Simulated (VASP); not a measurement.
**ZrC: transverse stress against strain**

ZrC (rock salt, Fm-3m, 12.747 Å³/atom and stress up to 0.20 GPa in the relaxed cell, cube axes along x, y and z) under a strain ε along a cube axis (axis z), the other axes held. PBEsol in VASP (plane waves, PAW), 600 eV, 16×16×16 Γ-centred mesh, Methfessel-Paxton smearing 0.10 eV; ions are relaxed, or left where forces stay under 0.02 eV/Å, within the symmetry of each cell. Stress is positive for a compressed cell.

Here s stands for strain and y for stress xx.

| strain (%) | stress xx (GPa) |
|---|---|
| -3.00 | ? |
| -1.50 | 1.48 |
| -1.00 | 0.91 |
| -0.50 | 0.36 |
| 0.00 | -0.20 |
| 0.50 | -0.74 |
| 1.00 | -1.27 |
| 1.50 | -1.78 |

Taking a straight line for y over the 7 complete rows: Means: s 0, y -0.177. About the means, the sum of products is -7.6200 and the sum of squares of s is 7.0000; the slope is their ratio. Least squares gives y = -0.177 - 1.0886·s. Residuals (row less fit): 0.024, -0.002, -0.007, -0.023, -0.019, -0.004, 0.030; standard error 0.022 (degrees of freedom: 5). The slope gives the elastic constant C12 = about 110 GPa.

What does the fit predict for y at s = -3.00, and how far is the calculated value from it?

y = -0.177 - 1.0886 × (-3.0) = 3.089 GPa. The calculation gives 3.21 GPa, 0.121 GPa above the prediction (2.4 % of the range of y in the table). The row lies outside the fitted rows, so this is an extrapolation. From the scatter of the fitted rows alone, a prediction at this place has a standard error of 0.034 GPa, so the miss is 3.6 times that.

A polynomial of degree 2 through the 12 other runs of the series gives 3.24 there, so most of the miss is curvature that the fit leaves out. In a metal these values are sensitive to mesh and smearing; energies are taken to zero smearing, stresses follow the free energy. The runs aren't spin-polarised. Rows are the converged runs of the series near zero and its far end, less any whose ions stayed unrelaxed beside relaxed ones; series whose fitted rows scatter by over a few per cent of the range, as at a crossing or softening among them, aren't shown in this form. Most that stay on the fit to the last digits aren't either.
